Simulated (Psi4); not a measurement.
Psi4 1.11, M06-L/def2-svp: W(NMe2)2(H)4 (C[N](C)[WH4][N](C)C), 23 atoms. The geometry is a generated start, not checked to be a minimum at this level.

| Quantity | Result |
|---|---|
| task | gradient |
| method | m06-l |
| basis | def2-svp |
| memory | 7 GB |
| scf_type | df (default) |
| guess | auto, which took SAD (default) |
| diis_max_vecs | 10 (default) |
| scf_initial_accelerator | adiis (default) |
| e_convergence | 1e-08 (default) |
| d_convergence | 1e-08 (default) |
| effective core potentials | those of the basis set, past Kr |
| basis functions (reference run) | 196 |
| grid points (reference run) | 4105944 |

```xyz
23

W     -0.2121    -0.3214    -1.5031
N      0.8388     1.0892    -0.4292
C      0.9377     2.5229    -0.6971
C      1.7174     0.8016     0.7008
H      0.6325     3.1087     0.1876
H      1.9753     2.8107    -0.9391
H      0.2964     2.8058    -1.5375
H      2.7726     0.9958     0.4432
H      1.4703     1.4423     1.5646
H      1.6199    -0.2446     1.0051
N     -0.8457    -1.1266     0.2864
C     -1.3257    -0.3504     1.4259
C     -1.0299    -2.5362     0.6212
H     -2.4093    -0.4970     1.5782
H     -0.8212    -0.6640     2.3554
H     -1.1389     0.7165     1.2705
H     -0.4763    -2.7969     1.5400
H     -2.0938    -2.7651     0.8048
H     -0.6730    -3.1779    -0.1901
H     -1.1969    -1.5928    -2.4269
H     -1.6303     0.7671    -1.4984
H      1.2029    -1.4123    -1.4717
H      0.3894     0.4246    -3.0907
```
Charge 0, spin multiplicity 1.

Differences are taken against the run with dft_radial_points = 200, dft_spherical_points = 974, dft_pruning_scheme = none (default); no run here is proven converged. Each setting ran once; only counts and results are compared.

Settings tried, all else as in the reference:
- dft_radial_points = 99, dft_spherical_points = 590
- dft_radial_points = 99, dft_spherical_points = 590, dft_pruning_scheme = treutler
- dft_radial_points = 25, dft_spherical_points = 50
- dft_radial_points = 75 (default), dft_spherical_points = 302 (default), dft_pruning_scheme = treutler
- dft_radial_points = 150, dft_spherical_points = 770
- dft_radial_points = 75 (default), dft_spherical_points = 434
- dft_radial_points = 75 (default), dft_spherical_points = 302 (default), dft_pruning_scheme = robust
- dft_radial_points = 99, dft_spherical_points = 590, dft_pruning_scheme = robust
- dft_radial_points = 75 (default), dft_spherical_points = 302 (default)
- dft_radial_points = 35, dft_spherical_points = 110
- dft_radial_points = 50, dft_spherical_points = 194

Question: Sort the settings: which keep to the reference within 10 meV/atom in energy, 100 meV/Å in forces (largest component), and which don't?

Answer: Within it: dft_radial_points = 150, dft_spherical_points = 770; dft_radial_points = 99, dft_spherical_points = 590, dft_pruning_scheme = robust; dft_radial_points = 99, dft_spherical_points = 590; dft_radial_points = 75 (default), dft_spherical_points = 434; dft_radial_points = 75 (default), dft_spherical_points = 302 (default); dft_radial_points = 75 (default), dft_spherical_points = 302 (default), dft_pruning_scheme = treutler; dft_radial_points = 75 (default), dft_spherical_points = 302 (default), dft_pruning_scheme = robust; dft_radial_points = 99, dft_spherical_points = 590, dft_pruning_scheme = treutler. At the edge (between 0.75 and 1.33 times the tolerance): dft_radial_points = 50, dft_spherical_points = 194. Outside: dft_radial_points = 35, dft_spherical_points = 110; dft_radial_points = 25, dft_spherical_points = 50.

```
setting                                                                                                grid points  energy against the reference  difference in forces (largest component)
-----------------------------------------------------------------------------------------------------  -----------  ----------------------------  ----------------------------------------
the reference                                                                                              4105944                             —                                         —
dft_radial_points = 150, dft_spherical_points = 770                                                        2452384              +0.0027 meV/atom                                0.88 meV/Å
dft_radial_points = 99, dft_spherical_points = 590, dft_pruning_scheme = robust                             882250                −0.18 meV/atom                                  52 meV/Å
dft_radial_points = 99, dft_spherical_points = 590                                                         1243958                −0.18 meV/atom                                  52 meV/Å
dft_radial_points = 75 (default), dft_spherical_points = 434                                                697730                 +2.9 meV/atom                                  68 meV/Å
dft_radial_points = 75 (default), dft_spherical_points = 302 (default)                                      485976                 +3.0 meV/atom                                  73 meV/Å
dft_radial_points = 75 (default), dft_spherical_points = 302 (default), dft_pruning_scheme = treutler       273876                 +2.4 meV/atom                                  73 meV/Å
dft_radial_points = 75 (default), dft_spherical_points = 302 (default), dft_pruning_scheme = robust         337764                 +3.1 meV/atom                                  73 meV/Å
dft_radial_points = 99, dft_spherical_points = 590, dft_pruning_scheme = treutler                           666298                −0.82 meV/atom                                  74 meV/Å
dft_radial_points = 50, dft_spherical_points = 194                                                          211350                 +8.8 meV/atom                                  37 meV/Å
dft_radial_points = 35, dft_spherical_points = 110                                                           84282                  −13 meV/atom                                 360 meV/Å
dft_radial_points = 25, dft_spherical_points = 50                                                            27386                  −46 meV/atom                                2000 meV/Å
```

Total energies are compared; such shifts often cancel in part in energy differences. The gradients leave out the derivatives of the grid weights. No test of the SCF solution's stability was run. The tolerance is a choice made for this comparison.
